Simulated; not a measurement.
# Effective masses and thermopower of SnO₂ under load (space group P4_2/mnm)

Data:

```
CELL_PARAMETERS angstrom
      4.78060     0.00000     0.00000
      0.00000     4.78060     0.00000
      0.00000     0.00000     3.19100
ATOMIC_POSITIONS crystal
  Sn 0.00000 0.00000 0.00000
  Sn 0.50000 0.50000 0.50000
  O  0.30605 0.30605 0.00000
  O  0.69395 0.69395 0.00000
  O  0.80605 0.19395 0.50000
  O  0.19395 0.80605 0.50000
```

All values below come from r2SCAN, rigid bands (plane waves, PAW, scalar-relativistic). Condition of this run: uniaxial stress along c of 2 GPa (compression positive) (the target of the relaxation). How the cell was made: cell and atoms relaxed with PBEsol, then loaded as said.

```
Item                                                                                                                                                               Result
---------------------------------------------------------------------------------------------------------------------------------------  --------------------------------
band gap                                                                                                                                                          1.73 eV
electron conductivity mass (300 K, dilute)                                                                                               0.24 (x), 0.24 (y), 0.199 (z) mₑ
hole conductivity mass (300 K, dilute)                                                                                                    1.45 (x), 1.45 (y), 2.00 (z) mₑ
effective density of states N_c (300 K)                                                                                                                       2.4e18 cm⁻³
effective density of states N_v (300 K)                                                                                                                       4.7e19 cm⁻³
density-of-states mass, electrons                                                                                                                                 0.21 mₑ
density-of-states mass, holes                                                                                                                                     1.52 mₑ
Seebeck coefficient, n-type 1e19 cm⁻³, 300 K                                                                                                                    -125 μV/K
best n-type power factor at 300 K for τ = 10 fs (best axis; densities from 1e16 to 1e21 cm⁻³ tried, whether or not they can be reached)       2.2 μW/(cm·K²) at 1e19 cm⁻³
Seebeck coefficient, p-type 1e19 cm⁻³, 300 K                                                                                                                     350 μV/K
best p-type power factor at 300 K for τ = 10 fs (best axis; densities from 1e16 to 1e21 cm⁻³ tried, whether or not they can be reached)       5.2 μW/(cm·K²) at 1e20 cm⁻³
```

Rigid bands; masses and Seebeck coefficients take one relaxation time τ for all states and one kind of carrier; polarons and phonon drag are left out. Spin-orbit coupling is left out; where it splits the top of the valence band, N_v and the p-type Seebeck coefficient come out somewhat high without it. Geometry: cell and atoms relaxed with PBEsol.
